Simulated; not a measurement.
**Worked example: self-consistent single point of YbBrO (P4/nmm, 6 atoms in the cell) in the unnamed code**

Method: LDA (PW92), default PAW files made with PBE (plane waves; the unnamed code).

Input as run:

Unnamed-code input:
```yaml
# YbBrO
crystal:
  lattice:
    - [3.784700, 0.000000, 0.000000]
    - [0.000000, 3.784700, 0.000000]
    - [0.000000, 0.000000, 8.309000]
  atoms:
    - { symbol: Br, position: [0.000000, 0.500000, 0.670000] }
    - { symbol: Br, position: [0.500000, 0.000000, 0.330000] }
    - { symbol: Yb, position: [0.000000, 0.500000, 0.133000], spin: 1.0 }
    - { symbol: Yb, position: [0.500000, 0.000000, 0.867000], spin: 1.0 }
    - { symbol: O, position: [0.000000, 0.000000, 0.000000] }
    - { symbol: O, position: [0.500000, 0.500000, 0.000000] }
basis:
  ecutwfc: 30.9 Ry
kpoints:
  mp_grid: { grid: [7, 7, 4], shift: [0.5, 0.5, 0.5] }
hamiltonian:
  xc: lda
  pseudopotentials: { kind: paw }
magnetization:
  spin_polarized: true
scf:
  occupations: { method: fermi_dirac, width: 0.0073 Ry }
output:
  forces: true
  eigenvalues: true
  stress: true
```

Log, with long lists cut:

```
WARN where an SCF of this run starts from atoms to list the orders of its open shells, Yb (sites 2, 3, from 0) starts with 0.44 μB on its 4f shell and 0.44 μB …
WARN dft: RAYON_NUM_THREADS=1 ignored (pool sized by the plan → 1); use --threads N
Pseudopotentials: kind: paw
Pseudopotential: Br, paw, valence charge 7
Pseudopotential: Yb, paw, valence charge 24
Pseudopotential: O, paw, valence charge 6
Crystal: 6 atoms, lattice volume = 119.018 Å³
Basis set: ecut = 420.4159175005146 eV, 2323 PW (Γ)
Bands: 46, of which v1, the nominal top of the filled ones, is band 37 counted from 1 (36 counted from 0)
Symmetry: 16 space group operations
Space group: P4/nmm (ITA 129), of the structure as read, at distance tolerance 4.9e-5 Å
Magnetic group: BNS 129.411 (UNI 1071), of the structure as read, at distance tolerance 4.9e-5 Å
k-points: 20 of 196
PAW frozen core: Br, regenerated for the run's functional, and the local potential with it
PAW frozen core: Yb, regenerated for the run's functional, and the local potential with it
PAW frozen core: O, regenerated for the run's functional, and the local potential with it
Initial density: superposition of atomic densities (chi_scale 0.1, normalization cell)
Starting moments: Σ|m| = 2 μB on 2 of 6 sites
Initial wavefunctions: pseudopotential atomic-orbital guess
Eigensolver: davidson
Functional: x = slater, c = lda
SCF iter   1: F=—  HF=-33635.349312 eV  |F-HF|=—  |Δ(HF+E_count)|=         —  Δρ=6.30e-2 (↑5.76e-2 ↓6.30e-2)  dr2=2.63e1  dr2_m=7.63e-2  M=1.368 μB ∫|m|=1.383 μB  β_m=0.30  ethr=3.10e-3  ⟨swp⟩=5.4  Hψ=7833  notcnv=0
Mixer restart at iter 1: flushing history
all-band conjugate gradients solve this SCF's bands
preconditioner: auto → Kerker (q_TF=auto, 2.521 Å⁻¹)
spin=Collinear: Kerker preconditioning applied to the charge; magnetization (m = ρ↑ − ρ↓) channel mixes plain (no charge-response kernel on spin).
SCF iter   2: F=—  HF=-33631.655427 eV  |F-HF|=—  |Δ(HF+E_count)|=    3.69e0  Δρ=3.01e-2 (↑2.76e-2 ↓3.01e-2)  dr2=1.05e1  dr2_m=4.26e-2  M=1.423 μB ∫|m|=1.424 μB  β_m=0.43  ethr=3.10e-3  ⟨swp⟩=3.5  Hψ=3817  notcnv=0  defer=120
   [... lines left out ...]
SCF iter  16: F=—  HF=-33629.664463 eV  |F-HF|=—  |Δ(HF+E_count)|=   9.64e-8  Δρ=7.30e-6 (↑1.66e-6 ↓7.30e-6)  dr2=1.19e-7  dr2_m=1.19e-8  M=1.884 μB ∫|m|=1.901 μB  β_m=0.97  ethr=1.42e-10  ⟨swp⟩=2.0  Hψ=3160  notcnv=0  defer=106
SCF iter  17: F=—  HF=-33629.664463 eV  |F-HF|=—  |Δ(HF+E_count)|=   5.44e-8  Δρ=2.98e-6 (↑1.38e-6 ↓2.98e-6)  dr2=4.83e-8  dr2_m=3.19e-9  M=1.884 μB ∫|m|=1.901 μB  β_m=0.99  ethr=1.42e-10  ⟨swp⟩=2.0  Hψ=3316  notcnv=0  defer=106
iter 18 did not close the SCF: its close was put off for a magnetic moment that had not settled (scf_convergence_deferred on its scf_iter line)
SCF iter  18: F=-33629.664463 eV  HF=-33629.664463 eV  |F-HF|=6.46e-8  |Δ(HF+E_count)|=   4.51e-9  Δρ=5.54e-6 (↑9.40e-7 ↓5.54e-6)  dr2=4.57e-8  dr2_m=7.12e-9  M=1.884 μB ∫|m|=1.901 μB  β_m=0.89  ethr=6.53e-11  ⟨swp⟩=12.2  Hψ=9621  notcnv=0
SCF iter  19: F=-33629.664463 eV  HF=-33629.664463 eV  |F-HF|=6.75e-9  |Δ(HF+E_count)|=   4.50e-9  Δρ=1.91e-6 (↑2.19e-7 ↓1.91e-6)  dr2=4.05e-9  dr2_m=1.00e-9  M=1.884 μB ∫|m|=1.901 μB  ethr=6.17e-11  ⟨swp⟩=2.5  Hψ=6415  notcnv=0
SCF 1 converged in 19 iterations: F = -33629.664463 eV  dr2 = 4.05e-9
SCF converged after 19 iterations
Magnetization: 1.8843 μB (37.9422 up, 36.0578 down)
Absolute magnetization: 1.9016 μB (∫|ρ↑−ρ↓|, with the PAW one-centre terms)
Spin contamination: 0.0067 ħ² per cell (⟨S²⟩ above its minimum at these occupations)
Per-site moments (μB) at R_I (Å): [(0.055605281549956795, 1.294049401137972), (0.05560528154995643, 1.294049401137972), (0.7258823867530779, 0.9039519298249235), (0.7258823867530777, 0.9039519298249235), (0.14874115852281433, 0.9039519298249235), [...]
Free energy (F): -33629.664463 eV
Harris-Foulkes:  -33629.664463 eV  (|F-HF|=6.75e-9)
Internal energy: -33629.281977 eV  (E = F + TS)
E sigma→0 (E₀):  -33629.473220 eV
Entropy (-TS):   -0.382485 eV (-63.748 meV/atom)
Fermi energy:    7.808638 eV
--- Per-component energies (eV) ---
  E_band       = -91.596257
  E_kinetic    = 1354.400800
  E_local      = -18884.475720  (includes V_loc(G=0)·N_el)
  E_nonlocal   = 1288.359269
  E_hartree    = 8388.587797
  E_xc         = -1006.336243
  E_vxc        = -821.790636  (∫ρ·V_xc dr)
  E_paw        = -18812.430378  (= ΣΔE_a)
  E_vpaw       = 194.720647  (= ΣTr[D̂ρ^β])
  E_aug_tail   = 0.005044  (compensation charges beyond the density's cutoff)
  E_ewald      = -5962.366942
  E_core_change = 4.974396  (= ΣΔE_core)
  E_smearing   = -0.382485  (= −TS)
  E_closure    = -0.000000  (closes the sum)
  Σ components = -33629.664463   (vs F -33629.664463, Δ=0.00e0)
--- Forces (eV/Å), atoms counted from 1 ---
  atom   1  Br     0.00000000     0.00000000     0.17901220
  atom   2  Br     0.00000000     0.00000000    -0.17901220
  atom   3  Yb     0.00000000     0.00000000    -0.09785292
  atom   4  Yb     0.00000000     0.00000000     0.09785292
  atom   5  O      0.00000000     0.00000000    -0.00000000
  atom   6  O      0.00000000     0.00000000    -0.00000000
  max |Σ_I F_I| component: 8.33e-17 eV/Å
--- Stress (GPa, compression-positive) ---
       -4.403059       0.000000       0.000000
        0.000000      -4.403059       0.000000
        0.000000       0.000000      -2.701182
  P = ⅓ Tr σ = -3.8358 GPa (-38.358 kbar)
  The stress holds the Pulay correction. Without it, at fixed plane waves, as pw.x and ABINIT print it: P = -4.1255 GPa
--- Band table (eV; the first three rows and the last of 40) ---
  k-point 0 ↑: bands = ["-43.1974", "-43.1656", "-15.7583", "-15.3273", "-15.3063", "-15.1191", "-15.1031", "-15.0932", "-8.8063", "-8.5232", "-5.9145", "-5.7148", "3.4298", "4.0129", "4.1087", "4.5595", "5.2549", "5.7635", "5.7996", "6.4855", [...]
  k-point 1 ↑: bands = ["-43.1974", "-43.1656", "-15.7581", "-15.3273", "-15.3064", "-15.1193", "-15.1031", "-15.0932", "-8.8040", "-8.5232", "-5.9669", "-5.6619", "3.3139", "4.0113", "4.1096", "4.5574", "5.5374", "5.7395", "5.9284", "6.3860", [...]
  k-point 2 ↑: bands = ["-43.1925", "-43.1670", "-15.7774", "-15.4835", "-15.2852", "-15.1508", "-15.1088", "-15.1076", "-8.6264", "-8.4050", "-5.8424", "-5.6636", "3.6647", "4.0172", "4.3024", "4.5179", "5.0676", "5.6338", "5.8965", "5.9851", [...]
  k-point 19 ↓: bands = ["-42.8814", "-42.8814", "-15.7053", "-15.7053", "-15.0775", "-15.0775", "-14.9993", "-14.9993", "-7.6566", "-7.6566", "-5.4262", "-5.4262", "3.4348", "3.4348", "4.8992", "4.8992", "5.5067", "5.5067", "5.9515", "5.9515", [...]
```

The run converged in 19 iterations.

The starting cell comes from a database of published, mostly measured structures (it also holds non-ambient and calculated ones), without a prior relaxation at this level. Spin-orbit coupling is off. The magnetic order is the one reached from the typed start; others were not searched systematically. With U or open f shells several self-consistent states can exist. The f electrons are in the valence without U or exact exchange, which can misplace them near the Fermi level. Spin-orbit terms, which matter for f shells, are left out. With a pressure of about -4 GPa the cell is away from its equilibrium volume at this level. The unnamed code's pressure includes its estimate of the finite-basis (Pulay) stress.

Cost on one core of a shared machine: roughly 40 s.
